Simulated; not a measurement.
This concerns the formation energy of LaB6 (Pm-3m) from the elements. Reaction: La (P6₃/mmc) + 6 B (R-3m) → LaB6 (Pm-3m). The sign is products less reactants. The value is per atom of the solid.

LaB6 (Pm-3m), 7 atoms in the cell, k-point mesh 8×8×8 on the run's own vectors.
```xyz
7
Lattice="4.1548 0.0000 0.0000 0.0000 4.1548 0.0000 0.0000 0.0000 4.1548" Properties=species:S:1:pos:R:3 pbc="T T T"
La     0.0000     0.0000     0.0000
B      3.3245     2.0774     2.0774
B      0.8303     2.0774     2.0774
B      2.0774     3.3245     2.0774
B      2.0774     0.8303     2.0774
B      2.0774     2.0774     3.3245
B      2.0774     2.0774     0.8303
```

La (P6₃/mmc), 4 atoms in the cell, k-point mesh 18×18×6 on the run's own vectors. Conventional cell: a = b = 3.7694 Å, c = 12.1134 Å, α = β = 90.00°, γ = 120.00°.

B (R-3m), 12 atoms in the cell, k-point mesh 8×8×8 on the run's own vectors. Conventional cell: a = b = 4.8986 Å, c = 12.5463 Å, α = β = 90.00°, γ = 120.00°.

All numbers come from an electronic-structure code, plane waves with PAW, the program's default PAW set, cutoff 500 eV. The structures are at rest with PBE; other levels are single points on them. Neutral cells; Fermi-Dirac smearing of at most 0.10 eV in the solids, energies taken to zero width. The lattices are those relaxed with PBE, so at other levels the solids can be strained. A dispersion term (D3(BJ), or D4 for r2SCAN) was computed beside these levels and is taken off wherever the name lacks it. Nuclei at rest; no vibrational terms. The structures are the rest points that the relaxations reached, not proven lowest. Spin-orbit coupling is left out.

**Question.** Predict the value from r2SCAN.

**Answer.** -0.63 eV/atom, for La (P6₃/mmc) + 6 B (R-3m) → LaB6 (Pm-3m).
